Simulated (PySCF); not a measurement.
PySCF 2.14.0 runs on several systems (generated geometries, not checked to be minima at this level). Levels: (1) PBE0/def2-svp; (2) CAM-B3LYP/def2-svp; (3) PBE0/def2-tzvp, df; (4) CCSD(T) (frozen core)/cc-pvdz. Common settings: mf.init_guess = minao (default), mf.DIIS = CDIIS (default), mf.diis_space = 8 (default), mf.conv_tol = 1e-09 (default).

Machine: one whole node, Arm Neoverse V2, 96 cores on 1 socket, no SMT, 1 L3 cache group; 94 cores' worth of CPU time may be used.

Each time is the median wall time of two to five repeats, run one at a time on the otherwise empty machine; start-up is included. Processes are pinned to neighbouring cores unless said otherwise. The times hold for this build (PyPI wheel: OpenMP (GNU), a bundled serial OpenBLAS 0.3.3 under its C layer, NumPy's threaded OpenBLAS held to generic ARMv8 kernels, libcint, Libxc). Scratch files lie in a memory file system.

| job | system | level | task | method | basis | two_electron_scheme | mol.max_memory | basis functions | on 8 cores | wall time | to run on 64 cores as |
|---|---|---|---|---|---|---|---|---|---|---|---|
| A | Al2(mu-Br)2(Cl)4 ([Cl][Al]([Cl])[Br].[Cl][Al]([Cl])[Br]), 8 atoms | (1) | energy | pbe0 | def2-svp | exact four-centre integrals | 1000 MB | 172 | 8 threads, 1 BLAS thread | 13 s | 64 threads, 1 BLAS thread |
| B | Si(H)(NMe2)3 (CN(C)[SiH](N(C)C)N(C)C), 29 atoms | (2) | energy | cam-b3lyp | def2-svp | exact four-centre integrals | 1000 MB | 239 | 8 threads, 1 BLAS thread | 44 s | 64 threads, 1 BLAS thread |
| C | benzenedithiol (Sc1ccc(S)cc1), 14 atoms | (3) | energy | pbe0 | def2-tzvp | density fitting | 16000 MB | 296 | 8 threads, 1 BLAS thread | 13 s | 64 threads, 1 BLAS thread |
| D | Cu(Me)(PH3) ([CH3][Cu]<-[PH3]), 9 atoms | (4) | ccsd(t) | hf | cc-pvdz | exact four-centre integrals | 16000 MB | 105 | 8 threads, 1 BLAS thread | 10 s | 64 threads, 1 BLAS thread |

Rank these jobs by parallel efficiency on 64 cores. (Efficiency counted from 8 cores.)

Best first: C (34 %, 4.9 s), B (20 %, 27 s), A (16 %, 9.8 s), D (5 %, 27 s).
